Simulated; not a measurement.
Data:

```
CELL_PARAMETERS angstrom
      5.35087     0.00000     0.00000
      0.00000     5.11351     0.00000
      0.00000     0.00000     5.14629
ATOMIC_POSITIONS crystal
  Zr 0.03047 0.26503 0.25151
  Zr 0.96953 0.73497 0.75151
  Zr 0.53047 0.73497 0.25151
  Zr 0.46953 0.26503 0.75151
  O  0.36306 0.06232 0.10228
  O  0.63694 0.93768 0.60228
  O  0.86306 0.93768 0.10228
  O  0.13694 0.06232 0.60228
  O  0.22241 0.53225 0.00221
  O  0.77759 0.46775 0.50221
  O  0.72241 0.46775 0.00221
  O  0.27759 0.53225 0.50221
```

No spin polarisation.

Computed with plane-wave PAW DFT at the PBE level (unnamed code 420 eV), spin-orbit coupling left out. Γ-centred 5×5×5 mesh, Fermi–Dirac width 0.05 eV.

Q: What gap character does the calculation give?

A: Indirect, Γ → k = (0.200, 0.400, 0.400) in the run's primitive reciprocal basis. This is the lowest conduction level among the k-points sampled; the true minimum may lie between mesh points.

Q: Predict the band gap.

A: 3.85 eV.

Load acts through the strain it causes; cell and atoms are relaxed under it. No phonon test of stability was made. The cell was made from ZrO2 (space group Pca2_1, No. 29) by this change: pressure −2 GPa. This is not the structure that ZrO2 has at room temperature and ambient pressure.
